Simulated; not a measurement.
For Y (Fm-3m, No. 225, 1 atom in the cell; start mp-9; another form than the element's usual one), LDA (PAW) gives:

equilibrium lattice constant a: 4.902 Å
bulk modulus B0: 45.6 GPa
cohesive energy: 4.91 eV/atom

What does r²SCAN (PAW) give for the same quantities?


- lattice constant a: 5.102 Å (goes up by 4.1 %)
- bulk modulus: 37.2 GPa (shrinks by 18 %)
- cohesive energy: 4.03 eV/atom (decreases by 0.88 eV/atom)

Changes are worked out from the printed values.

Unless a cell is named, each level is at its own relaxed cell (LDA 29.45, r²SCAN 33.19 Å³/atom).

The crystal itself was run without spin with LDA, r²SCAN; a magnetic state was not tried in these runs. The free atom behind the cohesive energy was set to a moment of 1 μB with LDA but 3 μB with r²SCAN, so part of the change in cohesive energy comes from the atom's state; the real atom's ground state is a doublet (4d¹5s²).

Caveats: the bulk modulus is −V dP/dV from two relaxed cells at ±2 % in volume (LDA, r²SCAN); the relaxation could not lower the start's symmetry, so the cell can be a saddle point above a distorted one (LDA, r²SCAN). The program's density-functional and Hartree–Fock values are scalar-relativistic unless marked +SOC, with PAW data made under PBE.

A start named mp-… is a Materials Project structure, which need not be a measured phase.
